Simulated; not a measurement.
For Li₂O₂ (P6₃/mmc, No. 194), LDA (PAW) gives:

lattice parameter a: 3.060 Å
lattice parameter c: 7.412 Å
formation enthalpy: -1.685 eV/atom

Question: What does r²SCAN-D4 (PAW) give for the same quantities?

Answer: 
- lattice constant a: 3.102 Å (goes up by 1.4 %)
- lattice parameter c: 7.570 Å (rises by 2.1 %)
- formation enthalpy: -1.561 eV/atom (moves by +0.124 eV/atom)

Changes are worked out from the printed values.

Unless a cell is named, each level is at its own relaxed cell (LDA 7.51, r²SCAN-D4 7.89 Å³/atom).

Caveats: the relaxation could not lower the start's symmetry, so the cell can be a saddle point above a distorted one (LDA, r²SCAN-D4). The program's density-functional and Hartree–Fock values are scalar-relativistic unless marked +SOC, with PAW data made under PBE.
